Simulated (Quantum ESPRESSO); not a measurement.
Output of a Quantum ESPRESSO run (abridged):

```
     G-vector sticks info
     --------------------
     sticks:   dense  smooth     PW     G-vecs:    dense   smooth      PW
     Sum        1663     847    253                80057    28341    4527

     bravais-lattice index     =            4
     lattice parameter (alat)  =       8.7246  a.u.
     unit-cell volume          =     828.8016 (a.u.)^3
     number of atoms/cell      =            9
     number of atomic types    =            2
     number of electrons       =        66.00
     number of Kohn-Sham states=           40
     kinetic-energy cutoff     =      40.0000  Ry
     charge density cutoff     =     320.0000  Ry
     scf convergence threshold =      1.0E-10
     mixing beta               =       0.7000
     number of iterations used =            8  plain     mixing
     Exchange-correlation= SLA  PW   PSX  PSC
                           (   1   4  10   8   0   0   0)

     crystal axes: (cart. coord. in units of alat)
               a(1) = (   1.000000   0.000000   0.000000 )
               a(2) = (  -0.500000   0.866025   0.000000 )
               a(3) = (   0.000000   0.000000   1.441074 )

     reciprocal axes: (cart. coord. in units 2 pi/alat)
               b(1) = (  1.000000  0.577350 -0.000000 )
               b(2) = (  0.000000  1.154701  0.000000 )
               b(3) = (  0.000000 -0.000000  0.693927 )

     ./si_pbesol_v1.uspp.F.UPF
     Pseudo is Ultrasoft + core correction, Zval =  4.0
     Using radial grid of  899 points,  6 beta functions with:
     Q(r) pseudized with  8 coefficients,  rinner =    0.900   0.900   0.900
                                                       0.900   0.900

     ./w_pbesol_v1.2.uspp.F.UPF
     Pseudo is Ultrasoft + core correction, Zval = 14.0
     Using radial grid of  923 points,  8 beta functions with:
     Q(r) pseudized with  6 coefficients,  rinner =    1.350   1.350   1.350
                                                       1.350   1.350   1.350
                                                       1.350

     atomic species   valence    mass     pseudopotential
     Si                4.00    28.08500     Si( 1.00)
     W                14.00   183.84000     W ( 1.00)

     12 Sym. Ops. (no inversion) found ( 8 have fractional translation)

   Cartesian axes

     site n.     atom                  positions (alat units)
         1        Si     tau(   1) = (   0.5000000   0.5826186   0.7205368  )
         2        Si     tau(   2) = (  -0.2545625   0.7243220   1.2008946  )
         3        Si     tau(   3) = (   0.2454375   0.1417034   0.2401789  )
         4        Si     tau(   4) = (   0.0000000   0.2834068   0.7205368  )
         5        Si     tau(   5) = (   0.7545625   0.1417034   1.2008946  )
         6        Si     tau(   6) = (   0.2545625   0.7243220   0.2401789  )
         7        W      tau(   7) = (  -0.2500000   0.4330127   0.2401789  )
         8        W      tau(   8) = (   0.5000000   0.0000000   0.7205368  )
         9        W      tau(   9) = (   0.2500000   0.4330127   1.2008946  )

     number of k points=    14  Fermi-Dirac smearing, width (Ry)=  0.0037
                       cart. coord. in units 2pi/alat
        k(    1) = (   0.0000000   0.0000000   0.0000000), wk =   0.0185185
        k(    2) = (   0.0000000   0.0000000   0.2313090), wk =   0.0370370
        k(    3) = (   0.0000000   0.1924501   0.0000000), wk =   0.1111111
   [... 11 lines left out ...]

     Dense  grid:    80057 G-vectors     FFT dimensions: (  50,  50,  72)

     Smooth grid:    28341 G-vectors     FFT dimensions: (  36,  36,  54)

     Initial potential from superposition of free atoms

     starting charge      65.6952, renormalised to      66.0000

     negative rho (up, down):  1.826E-01 0.000E+00

     Self-consistent Calculation

     iteration #  1     ecut=    40.00 Ry     beta= 0.70
     Davidson diagonalization with overlap
     ethr =  1.00E-02,  avg # of iterations =  2.5

     Threshold (ethr) on eigenvalues was too large:
     Diagonalizing with lowered threshold

     Davidson diagonalization with overlap
     ethr =  1.74E-04,  avg # of iterations =  6.0

     negative rho (up, down):  1.890E-01 0.000E+00

     total energy              =    -534.71265794 Ry
     estimated scf accuracy    <       0.13221780 Ry

     iteration #  2     ecut=    40.00 Ry     beta= 0.70
     Davidson diagonalization with overlap
     ethr =  2.00E-04,  avg # of iterations =  2.0

     negative rho (up, down):  1.929E-01 0.000E+00

     total energy              =    -534.71965282 Ry
     estimated scf accuracy    <       0.02468782 Ry

     iteration #  3     ecut=    40.00 Ry     beta= 0.70
     Davidson diagonalization with overlap
     ethr =  3.74E-05,  avg # of iterations =  4.0

     negative rho (up, down):  1.935E-01 0.000E+00

     total energy              =    -534.72489916 Ry
     estimated scf accuracy    <       0.02516305 Ry

   [... 6 blocks of this kind left out ...]

     iteration # 10     ecut=    40.00 Ry     beta= 0.70
     Davidson diagonalization with overlap
     ethr =  1.40E-11,  avg # of iterations =  2.0

     negative rho (up, down):  1.931E-01 0.000E+00

     total energy              =    -534.72969508 Ry
     estimated scf accuracy    <          3.8E-10 Ry

     iteration # 11     ecut=    40.00 Ry     beta= 0.70
     Davidson diagonalization with overlap
     ethr =  5.72E-13,  avg # of iterations =  3.9

     negative rho (up, down):  1.931E-01 0.000E+00

     End of self-consistent calculation

          k = 0.0000 0.0000 0.0000 (  3571 PWs)   bands (ev):

   -57.3621 -57.3502 -57.3502 -21.7125 -21.7074 -21.7074 -21.6852 -21.6852
   -21.6135 -21.5823 -21.5823 -21.5674   2.3998   5.6214   5.6214   9.3855
     9.9268   9.9268  10.6262  10.6262  11.4270  11.7836  11.7836  12.0578
    12.9653  12.9653  13.4713  13.4713  13.6065  13.6065  13.9618  14.3999
    16.0403  19.1666  19.1666  19.2386  19.2867  19.5610  19.6548  19.6548

          k = 0.0000 0.0000 0.2313 (  3523 PWs)   bands (ev):

   -57.3602 -57.3555 -57.3468 -21.7457 -21.6999 -21.6941 -21.6807 -21.6450
   -21.6165 -21.6128 -21.5885 -21.5550   2.8164   3.9833   7.1970   9.7136
     9.8841   9.9767  10.1953  10.9806  11.0373  11.2255  11.2258  11.4461
    13.1332  13.1906  13.2349  13.4562  13.9782  14.2616  14.4327  15.0503
    16.7245  18.2877  18.9158  19.3025  19.3547  19.3734  19.4985  19.7147

   [... 12 blocks of this kind left out ...]

     the Fermi energy is    16.9188 ev

!    total energy              =    -534.72969508 Ry
     estimated scf accuracy    <          3.4E-11 Ry
     smearing contrib. (-TS)   =      -0.00023117 Ry
     internal energy E=F+TS    =    -534.72946391 Ry

     The total energy is F=E-TS. E is the sum of the following terms:
     one-electron contribution =     -92.04212389 Ry
     hartree contribution      =      81.73840869 Ry
     xc contribution           =    -149.72630061 Ry
     ewald contribution        =    -374.69944809 Ry

     convergence has been achieved in  11 iterations

     negative rho (up, down):  1.931E-01 0.000E+00

     Forces acting on atoms (cartesian axes, Ry/au):

     atom    1 type  1   force =     0.00000000   -0.00154063    0.00000000
     atom    2 type  1   force =     0.00133423   -0.00077032    0.00000000
     atom    3 type  1   force =     0.00133423    0.00077032    0.00000000
     atom    4 type  1   force =     0.00000000    0.00154063    0.00000000
     atom    5 type  1   force =    -0.00133423    0.00077032    0.00000000
     atom    6 type  1   force =    -0.00133423   -0.00077032    0.00000000
     atom    7 type  2   force =    -0.00000000    0.00000000    0.00000000
     atom    8 type  2   force =     0.00000000   -0.00000000   -0.00000000
     atom    9 type  2   force =     0.00000000    0.00000000    0.00000000

     Total force =     0.003774     Total SCF correction =     0.000001

     negative rho (up, down):  1.931E-01 0.000E+00
          total   stress  (Ry/bohr**3)                   (kbar)     P=      -70.04
  -0.00047835  -0.00000000  -0.00000000          -70.37       -0.00       -0.00
  -0.00000000  -0.00047835  -0.00000000           -0.00      -70.37       -0.00
  -0.00000000  -0.00000000  -0.00047175           -0.00       -0.00      -69.40

   JOB DONE.
```

Task: What input produced this log?

Result: Other spellings and defaults could give the same log, and not every line can be read from it. The input that was run (DFT, PBEsol, plane waves, GBRV 1.5 ultrasoft (PBESOL) pseudopotentials):

```fortran
&CONTROL
  calculation = 'scf'
  prefix = 'si2w'
  outdir = './work'
  pseudo_dir = './'
  tprnfor = .true.
  tstress = .true.
/
&SYSTEM
  ibrav = 4
  celldm(1) = 8.7245816379
  celldm(3) = 1.441073528641
  nat = 9
  ntyp = 2
  ecutwfc = 40
  ecutrho = 320
  occupations = 'smearing'
  smearing = 'fermi-dirac'
  degauss = 0.0036749
/
&ELECTRONS
  conv_thr = 1e-10
/
ATOMIC_SPECIES
Si    28.0850  si_pbesol_v1.uspp.F.UPF
W    183.8400  w_pbesol_v1.2.uspp.F.UPF
ATOMIC_POSITIONS {angstrom}
Si    2.3084248887    2.6898625094    3.3266100000
Si   -1.1752768215    3.3440858511    5.5443500000
Si    1.1331480673    0.6542233417    1.1088700000
Si    0.0000000000    1.3084466833    3.3266100000
Si    3.4837017102    0.6542233417    5.5443500000
Si    1.1752768215    3.3440858511    1.1088700000
W    -1.1542124444    1.9991545964    1.1088700000
W     2.3084248887    0.0000000000    3.3266100000
W     1.1542124444    1.9991545964    5.5443500000
K_POINTS {automatic}
6 6 3  0 0 0
```

The starting cell comes from a database of computed structures (which also holds hypothetical and non-ambient phases and stackings), without a prior relaxation at this level. Spin polarisation is off. With a pressure of about -7 GPa the cell is away from its equilibrium volume at this level.
